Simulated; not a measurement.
Step 3 of the relaxation of O vacancy + O vacancy in corundum, charge 0: positions (Å) and forces (eV/Å). These are PBE, PAW (plane waves to 420 eV) values and carry that method's errors. 2×2×2 Γ-centred k-points, no spin polarisation. The relaxation began from host sites, with small random moves.

```
118
Lattice="9.6175 0.0000 0.0000 -4.8088 8.3290 0.0000 0.0000 0.0000 13.1251" Properties=species:S:1:pos:R:3:forces:R:3 pbc="T T T"
Al     0.0073    -0.0171     1.9348   -0.0256   -0.0216   -0.1403
Al     0.0036     0.0003     4.6193    0.0096   -0.0920    0.1695
Al     0.0011     0.0008     8.5025   -0.0250   -0.0080    0.0643
Al    -0.0009     0.0042    11.1867   -0.0118   -0.0022   -0.0183
Al    -0.0005     2.7782     0.2512    0.0026    0.0020   -0.0521
Al    -0.0477     2.7051     4.0840    0.0068    0.0678   -0.1055
Al     0.0124     2.7778     6.8063    0.0715    0.0460    0.0686
Al    -0.0037     2.7766    10.6929    0.0132    0.0276   -0.0211
Al     2.4033     1.3873     2.4344    0.0450    0.0290   -0.0375
Al     2.4142     1.3848     6.3236    0.0214    0.0089    0.0349
Al     2.4046     1.3895     9.0021    0.0238   -0.0029    0.0366
Al     2.4083     1.3888    12.8782    0.0362    0.0062   -0.0478
O     -1.6691     2.8908     9.8445   -0.0143    0.0024   -0.0312
O     -0.7369     1.5032    12.0370   -0.0059    0.0004    0.0150
O      1.4655     0.0027     3.2812   -0.1744    0.0533    0.0175
O      0.7358     1.2768     9.8463    0.0080   -0.0009   -0.0036
O      0.7312     1.4929     5.4814   -0.1086    0.0221   -0.0799
O     -0.7355     4.0528    12.0319   -0.0085   -0.0066    0.0169
O      1.6696     0.1132     7.6610   -0.0072    0.0166   -0.0291
O      0.9258     1.3867     1.1028   -0.0578   -0.0019    0.0959
O      1.4721     2.7764    12.0335   -0.0100   -0.0074    0.0302
O      0.7071     4.0398     5.4719   -0.0793   -0.1104   -0.0039
O      3.1418     0.1141     1.0957   -0.0350    0.0021    0.0259
O      1.6728     2.6650     7.6592   -0.0333   -0.0297   -0.0383
O      3.3378     0.0010     9.8467   -0.0238    0.0218   -0.0198
O      1.6594     2.8811     3.2818   -0.0657   -0.0098    0.0032
O      3.8764     1.3896     7.6589   -0.0146    0.0375   -0.0249
O      3.1389     2.6603     1.0927   -0.0238    0.0374    0.0346
Al    -2.4096     4.1721     1.9490    0.0090   -0.0357    0.0733
Al    -2.3755     4.1020     4.6646    0.0352   -0.0697   -0.0226
Al    -2.4069     4.1689     8.5044    0.0344    0.0063    0.0329
Al    -2.4049     4.1633    11.1868    0.0081    0.0028   -0.0244
Al    -2.4023     6.9413     0.2478    0.0652    0.0143   -0.0563
Al    -2.4083     6.9185     4.1329    0.0642   -0.0269    0.0056
Al    -2.4082     6.9407     6.8125    0.0475   -0.0256    0.0437
Al    -2.4059     6.9422    10.6906    0.0442   -0.0006    0.0053
Al     0.0014     5.5589     2.4344   -0.0342   -0.0115    0.0054
Al    -0.0045     5.5520     6.3183   -0.0103    0.0162   -0.0150
Al     0.0002     5.5574     8.9964    0.0119    0.0340    0.0435
Al    -0.0011     5.5526    12.8789   -0.0002    0.0438   -0.0341
O     -3.1447     5.4348     3.2823   -0.0480    0.0236   -0.0170
O     -4.0747     7.0560     9.8454    0.0048    0.0069   -0.0064
O     -3.1394     5.6674    12.0310   -0.0127    0.0038    0.0209
O     -3.8801     6.9412     5.4706   -0.0124    0.0045   -0.0497
O     -0.9402     4.1652     3.2785    0.0665   -0.0427    0.0062
O     -1.6675     5.4430     9.8423   -0.0126   -0.0307   -0.0039
O     -1.6706     5.6582     5.4729   -0.0355   -0.0146   -0.0049
O     -3.1400     8.2178    12.0341   -0.0249    0.0018    0.0125
O     -0.7430     4.2766     7.6476   -0.0257   -0.0741   -0.0240
O     -1.4723     5.5555     1.0932    0.0134   -0.0245    0.0315
O     -0.9296     6.9425    12.0305   -0.0266   -0.0166    0.0245
O     -1.6717     8.2119     5.4714   -0.0403   -0.0056   -0.0225
O      0.7386     4.2811     1.0936   -0.0106   -0.0144    0.0277
O     -0.7366     6.8304     7.6576   -0.0367   -0.0132   -0.0082
O      0.9304     4.1669     9.8424   -0.0093   -0.0253    0.0098
O     -0.7355     7.0567     3.2854   -0.0505   -0.0198   -0.0067
O      1.4677     5.5555     7.6535    0.0256   -0.0310    0.0090
O      0.7363     6.8323     1.0957    0.0207   -0.0287    0.0268
Al     4.8195     0.0131     1.9425    0.0052    0.0077   -0.0531
Al     4.8022    -0.0001     4.6202    0.0413    0.0192    0.0702
Al     4.8149     0.0063     8.5018    0.0246   -0.0538   -0.0108
Al     4.8114     0.0017    11.1836   -0.0027   -0.0037    0.0003
Al     4.8124     2.7744     0.2496    0.0117   -0.0550   -0.0086
Al     4.7972     2.7811     4.1322    0.0615   -0.0568   -0.0135
Al     4.8082     2.7795     6.8119    0.0065   -0.0201   -0.0003
Al     4.8096     2.7789    10.6920    0.0047   -0.0400    0.0160
Al     7.2748     1.3930     2.4816    0.0357    0.0254    0.0060
Al     7.2508     1.4620     6.2586   -0.0197    0.0101   -0.0061
Al     7.2113     1.3902     8.9813   -0.0339   -0.0334   -0.0044
Al     7.2103     1.3897    12.8927   -0.0432    0.0072   -0.0052
O      4.0660     1.2753     3.2832    0.0222    0.0143    0.0154
O      3.1392     2.8918     9.8480    0.0094   -0.0051   -0.0266
O      4.0748     1.5013    12.0332   -0.0133    0.0085   -0.0116
O      3.3266     2.7781     5.4716   -0.0351    0.0247   -0.0376
O      6.2833     0.0025     3.2852    0.0676    0.0079    0.0149
O      5.5459     1.2770     9.8438   -0.0143    0.0377   -0.0047
O      5.5340     1.5074     5.4679    0.0377    0.0149   -0.0258
O      4.0715     4.0520    12.0328    0.0026    0.0156    0.0095
O      6.4771     0.1259     7.6522    0.0371    0.0159   -0.0037
O      5.7476     1.3906     1.0980    0.0323    0.0328   -0.0267
O      6.2813     2.7761    12.0338    0.0194    0.0264    0.0124
O      5.5351     4.0519     5.4722   -0.0026    0.0010   -0.0065
O      7.9594     0.1133     1.0964    0.0362   -0.0007    0.0567
O      6.4742     2.6741     7.6585    0.0243    0.0321   -0.0443
O      8.1439     0.0055     9.8418    0.0506   -0.0022   -0.0038
O      6.4658     2.8916     3.2803    0.0212   -0.0233    0.0484
O      8.6924     1.4001     7.6567   -0.0058    0.0330   -0.0689
O      7.9533     2.6694     1.1003    0.0504   -0.0188    0.0455
Al     2.4042     4.1628     1.9426   -0.0229    0.0011   -0.0471
Al     2.3791     4.1591     4.6220   -0.0324   -0.0244    0.0281
Al     2.4032     4.1676     8.5030   -0.0142    0.0447    0.0409
Al     2.4037     4.1658    11.1854   -0.0024    0.0070   -0.0125
Al     2.4020     6.9365     0.2462   -0.0149    0.0334   -0.0328
Al     2.4003     6.9435     4.1320   -0.0746   -0.0220    0.0202
Al     2.3955     6.9580     6.8106   -0.0590    0.0577    0.0741
Al     2.4076     6.9462    10.6898   -0.0475   -0.0011   -0.0175
Al     4.8112     5.5442     2.4380    0.0071   -0.0202   -0.0439
Al     4.7986     5.5564     6.3137    0.0079   -0.0294    0.0489
Al     4.8079     5.5550     8.9971   -0.0179   -0.0058    0.0237
Al     4.8096     5.5518    12.8797   -0.0019   -0.0187   -0.0619
O      1.6622     5.4388     3.2878    0.0207   -0.0129   -0.0309
O      0.7391     7.0562     9.8418    0.0009    0.0088    0.0307
O      1.6674     5.6683    12.0311    0.0069   -0.0214    0.0261
O      0.9261     6.9427     5.4709    0.0372    0.0243   -0.0273
O      3.8654     4.1624     3.2780    0.0152    0.0241    0.0421
O      3.1390     5.4431     9.8435    0.0168   -0.0131    0.0000
O      3.1275     5.6685     5.4674    0.0595    0.0023   -0.0216
O      1.6695     8.2182    12.0334    0.0362   -0.0178    0.0323
O      4.0682     4.2811     7.6577    0.0228    0.0012   -0.0103
O      3.3365     5.5531     1.0965    0.0068    0.0154    0.0293
O      3.8770     6.9422    12.0320    0.0149   -0.0101    0.0290
O      3.1416     8.2273     5.4562    0.0583    0.0576   -0.0719
O      5.5444     4.2776     1.0903   -0.0061    0.0312    0.0610
O      4.0671     6.8336     7.6558    0.0118   -0.0071   -0.0594
O      5.7408     4.1675     9.8483   -0.0198    0.0167   -0.0379
O      4.0694     7.0641     3.2808    0.0193    0.1234    0.0203
O      6.2761     5.5566     7.6599   -0.0098    0.0059   -0.0256
O      5.5488     6.8236     1.0941   -0.0242   -0.0069    0.0178
```

The cell's energy here lies 0.016 eV above the relaxed end, reached after 9 steps.
